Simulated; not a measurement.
For CuI (model structure, from the CsCl type, Pm-3m, No. 221), PBE-D3(BJ) (PAW) gives:

```
Quantity                               Result
------------------------------  -------------
equilibrium lattice constant a        3.564 Å
formation enthalpy              0.605 eV/atom
```

Problem. What does r²SCAN (PAW) give for the same quantities?

Solution. 
- lattice constant a: 3.664 Å (increases by 2.8 %)
- formation enthalpy: 0.559 eV/atom (decreases by 0.046 eV/atom)

Changes are worked out from the printed values.

Unless a cell is named, each level is at its own relaxed cell (PBE-D3(BJ) 22.64, r²SCAN 24.60 Å³/atom).

Levels without +SOC leave out spin–orbit coupling, which shifts energies and cells of such heavy elements.

The program's density-functional and Hartree–Fock values are scalar-relativistic unless marked +SOC, with PAW data made under PBE.

A model structure was made by putting elements into a prototype or built by hand; it is no filed structure, need not be a known phase, and can be a saddle point held by its symmetry.
